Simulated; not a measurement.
How the cohesive energy of tetragonal perovskite PbTiO₃ moves with the method

No measured value is used here.

```
level (code)     value (eV/atom)  cell (Å³/atom)
---------------  ---------------  --------------
LDA                6.96           12.05
PBEsol             6.25           12.70
r²SCAN             5.75           13.24
HSE06              5.42           13.58
```

Density-functional levels without +SOC have no spin–orbit coupling, which shifts binding energies of heavy elements. At every level, HSE06 included, the free Ti atom's electronic state is in doubt: it was started with a moment of 4 μB, while the real atom's ground state is a triplet (3d²4s², two unpaired electrons). Under LDA it ended at about 3.3 μB, at the other levels near 4 μB. Each level is taken at its own relaxed cell. Cutoffs and k meshes differ between the levels. The program's density-functional and Hartree–Fock values are scalar-relativistic unless marked +SOC, with PAW data made under PBE.

The program is an electronic-structure code.
